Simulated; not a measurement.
GaAs (F-43m), r2SCAN with spin-orbit coupling, rigid bands. Band gap 0.86 eV, N_c = 3.21e17 cm⁻³ and N_v = 1.19e19 cm⁻³ at 300 K, conductivity masses of 0.0576 mₑ (electrons) and 0.401 mₑ (holes). Take k_BT = 0.02585 eV.

Q: Find the intrinsic carrier density and the intrinsic Fermi level.

A: n_i = √(N_c N_v) exp(−E_g/2k_BT) = 1.95e18 × exp(−16.63) = 1.2e11 cm⁻³. The level lies (k_BT/2) ln(N_v/N_c) = 47 meV from mid-gap (positive towards the conduction band). Each 0.1 eV added to the gap lowers n_i by a factor of 6.9.

Q: What thermal injection velocity √(2k_BT/πm) limits a ballistic channel?

A: 2.24e7 cm/s for electrons and 8.50e6 cm/s for holes, a ratio of √(m_h/m_e) = 2.64, for dilute carriers.

Rigid bands with the computed gap; masses take one relaxation time for all states.
